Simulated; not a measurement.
Al (fcc), Σ11 (113) [1-10] symmetric tilt. One Sc atom replaces one Al atom in a bicrystal of 28 atoms (one solute to 27 Å² of one boundary, a high coverage); atoms relaxed, cell held. Energies count from the site farthest from both boundaries, which lies only 3.8 Å away; negative means that the solute is drawn to the site. The cell is neutral. k-points: Γ-centred 4×11×2 mesh; occupations: Fermi-Dirac, 0.10 eV; spin polarisation not allowed. Spin-orbit coupling is left out.

Sites tried, by distance from the nearest boundary plane (Å): 0.00, 0.00, 1.35, 1.35.

### Question
Does Sc segregate by PBE, and with what energy at each site?

### Answer
0.00 Å: -0.13 eV; 0.00 Å: -0.13 eV; 1.35 Å: 0.24 eV; 1.35 Å: 0.24 eV. The most favoured site tried binds it by 0.13 eV.
